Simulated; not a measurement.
For Sc (Fm-3m, No. 225, 1 atoms in the cell; start mp-36; another form than the element's usual one), LDA (plane waves, PAW) gives:

```
Quantity                               Value
------------------------------  ------------
equilibrium lattice constant a       4.473 Å
bulk modulus                        58.3 GPa
cohesive energy                 4.85 eV/atom
```

Q: What does r²SCAN (plane waves, PAW) give for the same quantities?

A: 
- lattice constant a: 4.648 Å (grows by 3.9 %)
- bulk modulus: 52.4 GPa (drops by 10 %)
- cohesive energy: 3.93 eV/atom (falls by 0.92 eV/atom)

Changes are worked out from the printed values.

Unless a cell is named, each level is at its own relaxed cell (LDA 22.37, r²SCAN 25.11 Å³/atom).

The crystal itself was run without spin with LDA, r²SCAN; a magnetic state was not tried in these runs. The free atom behind the cohesive energy was started with 3 unpaired electrons with LDA and with 1 with r²SCAN (the real atom's ground state has 1), so the change in cohesive energy also holds a change in the atom's state.

Caveats: the bulk modulus is −V dP/dV from two relaxed cells at ±2 % in volume (LDA, r²SCAN); the relaxation could not lower the start's symmetry, so the cell can be a saddle point above a distorted one (LDA, r²SCAN). The program's density-functional and Hartree–Fock values are scalar-relativistic unless marked +SOC, with PAW data made under PBE.

A start named mp-… is a Materials Project structure, which need not be a measured phase.
